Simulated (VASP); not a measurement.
**MoSe2: stress against strain**

MoSe2 (2H layered, P6_3/mmc, 22.339 Å³/atom and stress up to 0.25 GPa in the relaxed cell, c along z) under an equal strain ε along x and y, with z held. PBE in VASP (plane waves, PAW), 480 eV, 12×12×4 Γ-centred mesh, Gaussian smearing 0.05 eV; ions are relaxed, or left where forces stay under 0.02 eV/Å, within the symmetry of each cell. Against the start cell, which lies near the measured one, the relaxed cell differs by 10.6 % in volume and 8.6 % in c; the values below rest on it. Stress is positive for a compressed cell.

Here s stands for strain and y for stress xx.

```csv
strain (%),stress xx (GPa)
-3.00,?
-1.50,3.31
-0.50,1.21
0.00,0.20
0.50,-0.71
1.00,-1.62
1.50,-2.49
```

Fit y of the 6 rows that show it with a straight line. Means: s 0.16667, y -0.017. About the means, the sum of products is -11.263 and the sum of squares of s is 5.8333; the slope is their ratio. Least squares gives y = 0.305 - 1.9309·s. Residuals (row less fit): 0.109, -0.060, -0.105, -0.050, 0.006, 0.101; standard error 0.099 (degrees of freedom: 4). The slope gives the elastic constants C11 + C12 = 193 ± 4 GPa (± standard error of the fit, which holds the terms cut off).

### Question
Estimate the missing y (s = -3.00); what did the run itself give?

### Answer
y = 0.305 - 1.9309 × (-3.0) = 6.098 GPa. The calculation gives 6.79 GPa, 0.692 GPa above the prediction (7.5 % of the range of y in the table). The row lies outside the fitted rows, so this is an extrapolation. From the scatter of the fitted rows alone, a prediction at this place has a standard error of 0.168 GPa, so the miss is 4.1 times that.

A polynomial of degree 2 through the 11 other runs of the series gives 6.75 there, so most of the miss is curvature that the fit leaves out. For MoSe2: without a dispersion term in the relaxation, distances and binding between the weakly bound layers, chains or molecules are unreliable, and so is what depends on them. Rows are the converged runs of the series near zero and its far end, less any whose ions stayed unrelaxed beside relaxed ones; series whose fitted rows scatter by over a few per cent of the range, as at a crossing or softening among them, aren't shown in this form. Most that stay on the fit to the last digits aren't either.
